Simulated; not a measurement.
# A computed series for Pb: response to strain

Take Pb in the fcc (Cu type) structure (space group Fm-3m, No. 225; a = 5.040 Å; relaxed with 0.1 eV smearing) as the base. Axes: x, y, z lie along the cube axes.

Strains are applied to the cell and any free atomic positions relax; under biaxial strain the out-of-plane vector relaxes too.

Level of theory: plane-wave PAW DFT at the PBE level (unnamed code 420 eV), scalar-relativistic without spin-orbit coupling.

Notes on the quantities. energy relative to the base: free energy F.

```json
[
 {"biaxial strain, plane normal [001], relaxed out of plane (%)": "-3", "energy relative to the base (meV/atom)": "5.9"},
 {"biaxial strain, plane normal [001], relaxed out of plane (%)": "-2.5", "energy relative to the base (meV/atom)": "4.0"},
 {"biaxial strain, plane normal [001], relaxed out of plane (%)": "-2", "energy relative to the base (meV/atom)": "2.5"},
 {"biaxial strain, plane normal [001], relaxed out of plane (%)": "-1.5", "energy relative to the base (meV/atom)": "1.4"},
 {"biaxial strain, plane normal [001], relaxed out of plane (%)": "-1", "energy relative to the base (meV/atom)": "?"},
 {"biaxial strain, plane normal [001], relaxed out of plane (%)": "-0.5", "energy relative to the base (meV/atom)": "0.1"},
 {"biaxial strain, plane normal [001], relaxed out of plane (%)": "0", "energy relative to the base (meV/atom)": "0.0"}
]
```

Problem. Fit ΔE = Aε² + Bε³ (ε in %) to the rows shown and predict the withheld row.

Solution. Least squares on the printed values gives A = 0.570 and B = -0.029 meV/atom (largest residual 0.0 meV/atom); this predicts 0.6 meV/atom, and the run gives 0.6 meV/atom, in agreement.

Whether these cells are dynamically stable was not tested.
